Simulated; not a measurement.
# WC: response to strain

The parent structure is WC (space group P-6m2, No. 187; a = 2.899 Å, c = 2.827 Å; relaxed with 0.1 eV smearing). Axes: x lies along a and z along c of the hexagonal cell.

Strains are applied to the cell and any free atomic positions relax.

Level of theory: plane-wave PAW DFT at the PBEsol level (unnamed code 420 eV), spin-orbit coupling left out.

Candidates:
(a) uniaxial strain ε_xx = −1.00 %
(b) uniaxial strain ε_xx = +2.00 %
(c) uniaxial strain ε_xx = −0.50 %

Notes on the quantities. energy relative to the base: free energy F.

Task: Order them by energy relative to the base, lowest first.

Result: (c) uniaxial strain ε_xx = −0.50 % (+0.6 meV/atom), (a) uniaxial strain ε_xx = −1.00 % (+2.4 meV/atom), (b) uniaxial strain ε_xx = +2.00 % (+9.0 meV/atom)

Whether these cells are dynamically stable was not tested. All final runs are without spin polarisation.
